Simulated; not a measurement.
Base system: ZnS in the zinc blende structure (space group F-43m, No. 216; a = 5.357 Å).

It is then changed as follows: Se takes the place of S on all its sites, then cell and atoms are relaxed.

Levels (PAW): PBEsol (420 eV, no spin-orbit coupling); r2SCAN (500 eV, spin-orbit coupling left out); HSE06 (420 eV, no spin-orbit coupling); PBEsol+SOC (420 eV, with spin-orbit coupling); HSE06+SOC (420 eV, with spin-orbit coupling).

At the geometry relaxed with PBEsol, these levels gave the following band gaps, in shuffled order: (a) 1.94 eV, (b) 1.11 eV, (c) 2.35 eV, (d) 1.24 eV, (e) 2.50 eV.

**Question.** Match each gap to its level.

**Answer.** (a) r2SCAN; (b) PBEsol+SOC; (c) HSE06+SOC; (d) PBEsol; (e) HSE06.

Single points use the geometry relaxed with PBEsol. The spin-orbit shifts are approximate. Relaxations started from symmetric cells, and stability against distortions was not tested.
